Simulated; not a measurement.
# Thickness series in BN

Consider BN in the zinc blende structure (space group F-43m, No. 216; a = 3.6057 Å). Axes: x, y, z lie along the cube axes.

Free-standing slabs (2 atom(s) a layer) normal to [110] with 15 Å of vacuum; in-plane cell held at bulk, atoms relaxed. The single layer relaxes into separate straight B–N chains and the double layer into a buckled sheet of three-coordinated atoms, so neither is a zinc blende slab any more, and the double layer's excess energy is not twice a surface energy.

All numbers come from PBEsol, PAW, 420 eV (spin-orbit coupling left out).

Notes on the quantities. excess energy per area of both faces: slab less bulk energy over the cell's area: twice a surface energy; layer's space group: with vacuum.

```json
[
 {"case": "base", "smallest direct gap": "8.81 eV", "band gap": "4.30 eV", "excess energy per area of both faces": "–", "layer's space group": "–"},
 {"case": "1 layer", "smallest direct gap": "3.27 eV", "band gap": "2.96 eV", "excess energy per area of both faces": "–", "layer's space group": "–"},
 {"case": "2 layers", "smallest direct gap": "5.10 eV", "band gap": "4.34 eV", "excess energy per area of both faces": "3.26 J/m²", "layer's space group": "Pmn2_1 (No. 31)"},
 {"case": "3 layers", "smallest direct gap": "0.59 eV", "band gap": "0.40 eV", "excess energy per area of both faces": "6.81 J/m²", "layer's space group": "Pmm2 (No. 25)"},
 {"case": "4 layers", "smallest direct gap": "___", "band gap": "2.45 eV", "excess energy per area of both faces": "6.11 J/m²", "layer's space group": "Pmn2_1 (No. 31)"},
 {"case": "5 layers", "smallest direct gap": "___", "band gap": "___", "excess energy per area of both faces": "6.35 J/m²", "layer's space group": "Pmm2 (No. 25)"},
 {"case": "6 layers", "smallest direct gap": "___", "band gap": "2.37 eV", "excess energy per area of both faces": "6.29 J/m²", "layer's space group": "Pmn2_1 (No. 31)"},
 {"case": "7 layers", "smallest direct gap": "2.64 eV", "band gap": "2.22 eV", "excess energy per area of both faces": "6.31 J/m²", "layer's space group": "Pmm2 (No. 25)"}
]
```

**Question.** Complete the table.

**Answer.** 
- 4 layers, smallest direct gap: 3.23 eV
- 5 layers, smallest direct gap: 2.51 eV
- 5 layers, band gap: 2.14 eV
- 6 layers, smallest direct gap: 3.00 eV

Slab and bulk use different k-meshes, which limits the precision of the excess energy. No phonon test of stability was made.
